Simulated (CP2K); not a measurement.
Convergence study of the k-point mesh for BN (R3m, 2 atoms in the cell)

```
BN
1.0
    2.54341     0.00000     0.00000
    1.27171     2.20266     0.00000
    1.27171     0.73422     2.07668
B N
1 1
Direct
  0.00803   0.00803   0.00803
  0.25000   0.25000   0.25000
```

Computed with PBE, GPW, DZVP-MOLOPT-SR-GTH basis, GTH-PBE potentials (GTH_POTENTIALS) run with CP2K.

Base settings: CUTOFF = 400 Ry; REL_CUTOFF = 40 Ry; SMEAR/METHOD = FERMI_DIRAC; ELECTRONIC_TEMPERATURE = 232.09 K; KPOINTS/SCHEME = MONKHORST-PACK 5 5 5; XC_FUNCTIONAL = PBE; B/BASIS_SET = DZVP-MOLOPT-SR-GTH-q3; B/POTENTIAL = GTH-PBE-q3; N/BASIS_SET = DZVP-MOLOPT-SR-GTH-q5; N/POTENTIAL = GTH-PBE-q5.

Moved along: GAMMA_CENTERED.

The second cell is the first with its lattice scaled by 0.98.

Only quantities that move along the ladder and can be compared are tabulated.

The starting cell has typed, rounded lattice constants, without a prior relaxation at this level. Its lattice was rescaled by up to half a per cent. One atom was moved a little off its site on purpose. Values carry the incompleteness of an atom-centred basis. In the base run, with a pressure of about 11 GPa the cell is away from its equilibrium volume at this level. In the base run, forces exceed 1 eV/Å. A gap is left out here, as mesh or smearing make it unsure.

Steps (KPOINTS/SCHEME): MONKHORST-PACK 3 3 3; MONKHORST-PACK 4 4 4; MONKHORST-PACK 5 5 5; MONKHORST-PACK 6 6 6; MONKHORST-PACK 7 7 7; MONKHORST-PACK 8 8 8; MONKHORST-PACK 9 9 9; MONKHORST-PACK 10 10 10; MONKHORST-PACK 11 11 11; MONKHORST-PACK 12 12 12; MONKHORST-PACK 13 13 13; MONKHORST-PACK 15 15 15.

What is the coarsest KPOINTS/SCHEME that holds the forces within 0.005 eV/Å of the last step, with all finer ones?

MONKHORST-PACK 5 5 5; the step before is off by 0.013 eV/Å.

What is the coarsest KPOINTS/SCHEME that holds the energy of the compressed cell less the first within 2 meV/atom of the last step, with all finer ones?

MONKHORST-PACK 4 4 4; the step before is off by 8.0 meV/atom.

What is the coarsest KPOINTS/SCHEME that holds the pressure within 0.05 GPa of the last step, with all finer ones?

MONKHORST-PACK 6 6 6; the step before is off by 0.16 GPa.

| KPOINTS/SCHEME | free energy less the last step's (meV/atom) | energy of the compressed cell less the first (meV/atom) | pressure (GPa) | largest difference of a force vector from the last step's (eV/Å) |
|---|---|---|---|---|
| MONKHORST-PACK 3 3 3 | 188.43 | 59.78 | 14.59 | 0.045 |
| MONKHORST-PACK 4 4 4 | 37.53 | 53.39 | 11.80 | 0.013 |
| MONKHORST-PACK 5 5 5 | 8.38 | 52.17 | 11.27 | 0.004 |
| MONKHORST-PACK 6 6 6 | 2.01 | 51.89 | 11.15 | 0.001 |
| MONKHORST-PACK 7 7 7 | 0.51 | 51.82 | 11.12 | 0.000 |
| MONKHORST-PACK 8 8 8 | 0.13 | 51.80 | 11.11 | 0.000 |
| MONKHORST-PACK 9 9 9 | 0.04 | 51.79 | 11.11 | 0.000 |
| MONKHORST-PACK 10 10 10 | 0.01 | 51.79 | 11.11 | 0.000 |
| MONKHORST-PACK 11 11 11 | 0.00 | 51.79 | 11.11 | 0.000 |
| MONKHORST-PACK 12 12 12 | 0.00 | 51.79 | 11.11 | 0.000 |
| MONKHORST-PACK 13 13 13 | 0.00 | 51.79 | 11.11 | 0.000 |
| MONKHORST-PACK 15 15 15 | 0.00 | 51.79 | 11.11 | 0.000 |

The energy difference between the two cells stays within 1 meV/atom of the last step's from MONKHORST-PACK 5 5 5 on, the total only from MONKHORST-PACK 7 7 7 on: much of the error is common to both cells and cancels.
